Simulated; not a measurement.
The reference is SnO$_{2}$ in the rutile structure (space group P4_2/mnm, No. 136; a = 4.8275 Å, c = 3.2382 Å). Axes: x, y, z lie along a, b, c of the conventional cell.

One thing is altered: uniaxial stress, 0.5 GPa tension along x; all other stress components relax to zero.

Levels (PAW): PBE (420 eV, no spin-orbit coupling); r2SCAN (500 eV, spin-orbit coupling left out).

The geometry is relaxed with PBE.

| Quantity | Result |
|---|---|
| PBE pressure | -0.17 GPa |
| PBE gap character | direct at Γ |
| PBE band gap | 0.67 eV |

With r2SCAN at the same geometry, the pressure drops by 7.61 GPa (-0.17 GPa → -7.78 GPa); the gap character is still direct at Γ; the band gap increases by 0.644 eV to 1.32 eV.

Single points use the geometry relaxed with PBE. Their cutoffs differ, which shifts pressures a little. Load acts through the strain it causes; cell and atoms are relaxed under it. Beyond what the load breaks, stability against distortions was not tested. k-point labels follow each cell's own Brillouin zone.
